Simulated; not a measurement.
# A computed series for CsPbCl3: response to strain

The reference is CsPbCl3 in the cubic perovskite structure (space group Pm-3m, No. 221).

```xyz
5
Lattice="5.6188 0.0000 0.0000 0.0000 5.6188 0.0000 0.0000 0.0000 5.6188" Properties=species:S:1:pos:R:3 pbc="T T T"
Cs     0.0000     0.0000     0.0000
Pb     2.8094     2.8094     2.8094
Cl     0.0000     2.8094     2.8094
Cl     2.8094     2.8094     0.0000
Cl     2.8094     0.0000     2.8094
```

Cartesian axes are those of the cell as printed.

Strains are applied to the cell and any free atomic positions relax; under biaxial strain the out-of-plane vector relaxes too.

Method: plane-wave PAW DFT at the PBEsol level (unnamed code 420 eV), spin-orbit coupling left out.

Notes on the quantities. pressure: mean of the normal stresses, compression positive; energy relative to the base: free energy F.

```json
[
 {"variant": "base", "gap character": "direct at R", "pressure": "0.00 GPa", "band gap": "1.83 eV", "shortest interatomic distance": "2.809 Å", "energy relative to the base": "0 meV/atom"},
 {"variant": "biaxial strain −0.35 %, plane normal [001], relaxed out of plane", "gap character": "direct at A", "pressure": "0.15 GPa", "band gap": "1.78 eV", "shortest interatomic distance": "2.800 Å", "energy relative to the base": "+0.2 meV/atom"},
 {"variant": "isotropic strain −1.23 %", "gap character": "direct at R", "pressure": "1.01 GPa", "band gap": "1.66 eV", "shortest interatomic distance": "2.775 Å", "energy relative to the base": "+3.9 meV/atom"},
 {"variant": "isotropic strain +1.32 %", "gap character": "direct at R", "pressure": "-0.90 GPa", "band gap": "2.00 eV", "shortest interatomic distance": "2.846 Å", "energy relative to the base": "+4.1 meV/atom"},
 {"variant": "isotropic strain +1.77 %", "gap character": "direct at R", "pressure": "-1.16 GPa", "band gap": "2.05 eV", "shortest interatomic distance": "2.859 Å", "energy relative to the base": "+7.3 meV/atom"},
 {"variant": "uniaxial strain ε_yy = −2.81 %", "gap character": "direct at A", "pressure": "0.82 GPa", "band gap": "1.61 eV", "shortest interatomic distance": "2.730 Å", "energy relative to the base": "+5.8 meV/atom"},
 {"variant": "uniaxial strain ε_yy = −2.33 %", "gap character": "direct at A", "pressure": "0.66 GPa", "band gap": "1.66 eV", "shortest interatomic distance": "2.744 Å", "energy relative to the base": "+3.9 meV/atom"},
 {"variant": "tensor shear ε_xy = +0.78 %", "gap character": "direct at T", "pressure": "0.00 GPa", "band gap": "1.80 eV", "shortest interatomic distance": "2.809 Å", "energy relative to the base": "+0.1 meV/atom"}
]
```

Spin-orbit coupling, missing from the scalar runs, can matter with Pb. No phonon test of stability was made. Many cubic perovskites are stable only at high temperature; tilts and polar distortions were not tested. This is not the structure that CsPbCl3 has at room temperature and ambient pressure. Labels are those of the standard path for the cell's own space group.
